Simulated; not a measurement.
The reference is GeS in the GeS type structure (space group Pnma, No. 62; a = 10.661 Å, b = 3.681 Å, c = 4.356 Å; layered, stacked along the Cartesian x axis). Axes: x, y, z lie along a, b, c of the conventional cell.

The values are results of PBE-D3(BJ) (PAW, spin-orbit coupling left out), not measurements.

Modification: a pure shear with ε_xy = ε_yx = -0.0344, atoms relaxed at fixed cell.

### Question
Predict the stress tensor and what it implies for the stiffness.

### Answer
Stress of the strained cell less that of the base (GPa, compression positive):
```
   0.75    1.50    0.00
   1.50    0.24    0.00
   0.00    0.00    0.18
```

Then −Δσ/γ with γ = 2ε = -0.0688 gives secant stiffness values (nonlinear terms included at this strain): C66 ≈ 22 GPa.

As a check, the harmonic strain energy −½ V₀ Δσ:ε is 6.9 meV/atom; the computed energy rise is 7.1 meV/atom.

Stability against distortions was not tested. The program warned that a D3 coordination switch lies within reach, so dispersion energies are less smooth here.
